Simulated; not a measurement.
**MgSe: band gap against strain**

MgSe (rock salt, Fm-3m, 19.588 Å³/atom at rest) under an equal strain ε in the (111) plane with the normal axis free, as in a coherent film. LDA in a plane-wave DFT program (PAW, default set), 420 eV, 11×11×11 Γ-centred mesh, Fermi-Dirac smearing 0.05 eV; ions are relaxed within the symmetry of each cell. Gaps are the smallest over the k-mesh and a band path, without spin-orbit coupling; in all rows the valence edge lies at Γ and the conduction edge at about 1.2 Å⁻¹ from Γ.

Here s stands for strain and Eg for gap.

| strain (%) | gap (eV) |
|---|---|
| 0.00 | 1.72 |
| 0.42 | 1.66 |
| 0.83 | 1.61 |
| 1.25 | 1.56 |
| 2.50 | ? |

Q: Fit Eg against s with a straight line, and predict the withheld value at s = 2.50.

A: Means: s 0.62500, Eg 1.638. About the means, the sum of products is -0.11025 and the sum of squares of s is 0.86530; the slope is their ratio. Least squares gives Eg = 1.717 - 0.1274·s. Residuals (row less fit): 0.003, -0.003, -0.001, 0.002; standard error 0.004 (degrees of freedom: 2). Over these rows the gap moves by -13 ± 0.4 eV per unit strain. At the withheld row, Eg = 1.717 - 0.1274 × 2.50 = 1.399 eV. The calculation gives 1.40 eV, which the fit meets to the printed digits. The row lies outside the fitted rows, so this is an extrapolation. The fitted rows scatter only by rounding.

Spin-orbit coupling is left out, which can shift this property for MgSe. Rows are the converged runs of the series near zero and its far end; series whose fitted rows scatter by over a few per cent of the range, as at a crossing or softening among them, aren't shown in this form. Most that stay on the fit to the last digits aren't either.
